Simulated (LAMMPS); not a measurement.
System: Ir (fcc), 864 atoms, at 100 K and 0 GPa, heated as the crystal.

All values are model results, not measurements: classical MD, pair style meam, file library.meam (library.meam-Ir) (LAMMPS).

| frequency (THz) | spectral density (1/THz) |
|---|---|
| 0.6140 | 0.0000 |
| 0.8030 | 0.0000 |
| 0.9915 | 0.0001 |
| 1.180 | 0.0025 |
| 1.369 | 0.0083 |
| 1.558 | 0.0117 |
| 1.747 | 0.0123 |
| 1.936 | 0.0176 |
| 2.125 | 0.0237 |
| 2.314 | 0.0198 |
| 2.503 | 0.0126 |
| 2.692 | 0.0182 |
| 2.881 | 0.0448 |
| 3.069 | 0.0816 |
| 3.258 | 0.0946 |
| 3.447 | 0.0679 |
| 3.636 | 0.0418 |
| 3.825 | 0.0642 |
| 4.014 | 0.1282 |
| 4.203 | 0.1830 |
| 4.392 | 0.1899 |
| 4.581 | 0.1748 |
| 4.770 | 0.1954 |
| 4.958 | 0.2383 |
| 5.147 | 0.2414 |
| 5.336 | 0.2156 |
| 5.525 | 0.2181 |
| 5.714 | 0.2416 |
| 5.903 | 0.2388 |
| 6.091 | 0.2037 |
| 6.280 | 0.1711 |
| 6.470 | 0.1676 |
| 6.659 | 0.1713 |
| 6.847 | 0.1473 |
| 7.036 | 0.1238 |
| 7.225 | 0.1484 |
| 7.414 | 0.2020 |
| 7.603 | 0.2490 |
| 7.792 | 0.2867 |
| 7.981 | 0.2862 |
| 8.169 | 0.2113 |
| 8.358 | 0.1014 |
| 8.547 | 0.0278 |
| 8.736 | 0.0038 |
| 8.925 | 0.0007 |
| 9.114 | 0.0006 |
| 9.303 | 0.0005 |

Main features:
- state found: crystal; no diffusion seen in 30 ps
- mean frequency of the velocity spectrum: 5.9 THz
- finite-size effect: the 864-atom cell holds only a few long-wavelength modes, so the separate peaks below about 4 THz and the empty range below 1 THz come from the cell size; in the bulk crystal the density rises smoothly from zero frequency

Caution: the potential MEAM library.meam-Ir is a first-neighbour MEAM set with a 4 Å cutoff, used here without a parameter file and away from the static properties it was fitted to.
